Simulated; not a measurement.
# Bi2Se3: alloy series

The reference is Bi2Se3 in the Bi2Te3 type structure (space group R-3m, No. 166).

Space group R-3m, hexagonal axes (No. 166); a = 4.1443 Å, b = 4.1443 Å, c = 28.4480 Å, α = 90.00°, β = 90.00°, γ = 120.00°

```tsv
atom	site	symmetry	x	y	z
Bi	6c	3m	0.0000	0.0000	0.4009
Se	3a	-3m	0.0000	0.0000	0.0000
Se	6c	3m	0.0000	0.0000	0.2105
```
(The calculation used a cell of 5 atoms; values per cell refer to that cell.)

The other end (x = 1) is Bi2Te3 (space group R-3m, No. 166): 33.65 Å³/atom, gap 0.26 eV.

Te replaces a fraction x of Se; each row is one arrangement (x, atoms in the cell, starting space group or random), fully relaxed.

Method: PBE-D3(BJ) (PAW; 420 eV plane waves; no spin-orbit coupling).

```csv
case,band gap,shortest interatomic distance
base,0.16 eV,286.3 pm
"x(Te) = 0.167, 10 atoms, R3m",0.11 eV,286.7 pm
"x(Te) = 0.333, 5 atoms, R-3m",0.54 eV,287.8 pm
"x(Te) = 0.5, 10 atoms, P2/m",0.17 eV,287.9 pm
"x(Te) = 0.5, 10 atoms, C2/m",0.12 eV,286.9 pm
"x(Te) = 0.667, 10 atoms, P2/m",…,…
```

Task: What belongs in the blanks?

Result: 
- x(Te) = 0.667, 10 atoms, P2/m, band gap: 0.31 eV
- x(Te) = 0.667, 10 atoms, P2/m, shortest interatomic distance: 288.4 pm

Each cell is one ordered arrangement of few atoms, which overstates ordering effects compared with a random alloy. Spin-orbit coupling, missing from the scalar runs, can matter with Bi and Te. Whether these cells are dynamically stable was not tested. The zero or small gap of Bi4TeSe5, Bi2Se3, Bi2Te3 and Bi4Te3Se3 can change with the level of theory.
